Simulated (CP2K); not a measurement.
CP2K run on Te₂Pt (P1, 3 atoms in the cell): self-consistent single point.

Method of the run: CP2K 2026.2 with PBE, GPW, DZVP-MOLOPT-SR-GTH basis, GTH-PBE potentials (GTH_POTENTIALS).

The change in words: atoms moved at random. Reference geometry:
```
Te2Pt
1.0
    4.03564     0.00000     0.00000
   -2.01782     3.49497     0.00000
    0.00000     0.00000     5.46310
Te Pt
2 1
Direct
  0.66667   0.33333   0.75086
  0.33333   0.66667   0.24914
  0.00000   0.00000   0.00000
```

Reference input (self-consistent single point, DFT PBE, GPW, DZVP-MOLOPT-SR-GTH basis, GTH-PBE potentials (GTH_POTENTIALS)): CUTOFF = 500 Ry; REL_CUTOFF = 60 Ry; SMEAR/METHOD = FERMI_DIRAC; ELECTRONIC_TEMPERATURE = 1160.45 K; KPOINTS/SCHEME = MONKHORST-PACK 9 9 6; GAMMA_CENTERED = T; XC_FUNCTIONAL = PBE; Te/BASIS_SET = DZVP-MOLOPT-SR-GTH-q6; Te/POTENTIAL = GTH-PBE-q6; Pt/BASIS_SET = DZVP-MOLOPT-SR-GTH-q18; Pt/POTENTIAL = GTH-PBE-q18; METHOD = GPW. This run's input differs from it in these lines:

```diff
@@ -69,5 +69,5 @@
       SCALED
-      Te       0.66666700     0.33333300     0.75086000
-      Te       0.33333300     0.66666700     0.24914000
-      Pt       0.00000000     0.00000000     0.00000000
+      Te       0.66340300     0.32431900     0.73277900
+      Te       0.33677500     0.67185900     0.25782600
+      Pt      -0.00017800     0.00382200     0.00939500
     &END COORD
```

Output (repeated stretches shortened):

```
 SCF WAVEFUNCTION OPTIMIZATION

  Step     Update method      Time    Convergence         Total energy    Change
     1 NoMix/Diag. 0.20E+00      -     0.31604241      -136.9383771004 -1.37E+02
     2 Broy./Diag. 0.20E+00      -     0.08406544      -138.1012788659 -1.16E+00
     3 Broy./Diag. 0.20E+00      -     0.01659150      -137.0527149230  1.05E+00
     4 Broy./Diag. 0.20E+00      -     0.02671497      -136.5912394544  4.61E-01
     5 Broy./Diag. 0.20E+00      -     0.00231053      -136.4919190417  9.93E-02
     6 Broy./Diag. 0.20E+00      -     0.00261185      -136.5364953113 -4.46E-02
   [... 6 lines left out ...]
    13 Broy./Diag. 0.20E+00      -     0.00000169      -136.5475091825 -1.01E-05
    14 Broy./Diag. 0.20E+00      -     0.00000026      -136.5475109871 -1.80E-06
    15 Broy./Diag. 0.20E+00      -     0.00000016      -136.5475133091 -2.32E-06
    16 Broy./Diag. 0.20E+00      -     0.00000002      -136.5475137367 -4.28E-07
  *** SCF run converged in    16 steps ***

  Overlap energy of the core charge distribution:               0.00000000184902
  Self energy of the core charge distribution:               -218.12059899594129
  Core Hamiltonian energy:                                     47.76111056698288
  Hartree energy:                                              49.17267957761810
  Exchange-correlation energy:                                -15.35915651749847
  Electronic entropic energy:                                  -0.00154836969795
  Fermi energy:                                                 0.28303880423582

  Total energy:                                              -136.54751373671462
  Total energy (extrapolated to T->0):                       -136.54673955186564

   [... lines left out ...]

 STRESS| Analytical stress tensor [bar]
 STRESS|                        x                   y                   z
 STRESS|      x        2.81036248202E+04   4.29393205339E+02  -2.08688855717E+02
 STRESS|      y        4.29393205339E+02   2.34655374164E+04  -5.60207347165E+03
 STRESS|      z       -2.08688855717E+02  -5.60207347165E+03  -3.21454575644E+02
 STRESS| 1/3 Trace                                             1.70825692203E+04
```

The run converged in 16 iterations. Against the reference run the free energy goes up by 5.3 meV/atom, the pressure goes from 4.64 to 1.71 GPa and the largest force goes from 0.555 to 0.838 eV/Å.

The starting cell comes from a database of computed structures (which also holds hypothetical and non-ambient phases and stackings), without a prior relaxation at this level. Its lattice was rescaled by a random factor within 2.5 % of one. For this run, on top of that: atoms moved at random. Spin polarisation is off. Values carry the incompleteness of an atom-centred basis.

Cost on one core of a shared machine: roughly 80 s.
